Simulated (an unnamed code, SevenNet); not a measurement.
## Volume per atom of InSe (P6₃/mmc, No. 194; start mp-20485; the layered β polytype) at several levels of theory

No measured value is used here.

| level (code) | value (Å³/atom) |
|---|---|
| SevenNet-0 (SevenNet) | 32.00 |
| LDA (unnamed code) | 28.03 |
| PBE (unnamed code) | 33.50 |
| PBEsol (unnamed code) | 29.54 |
| PBE-D4 (unnamed code) | 29.39 |

SevenNet-0, LDA, PBE, PBEsol, PBE-D4: the relaxation could not lower the start's symmetry, so the cell can be a saddle point above a distorted one. The unnamed code's density-functional and Hartree–Fock values are scalar-relativistic unless marked +SOC, with PAW data made under PBE.

Machine-learned potentials (SevenNet-0) are trained on DFT data, which may include these solids.

A start named mp-… is a Materials Project structure.

The unnamed code is an electronic-structure program.
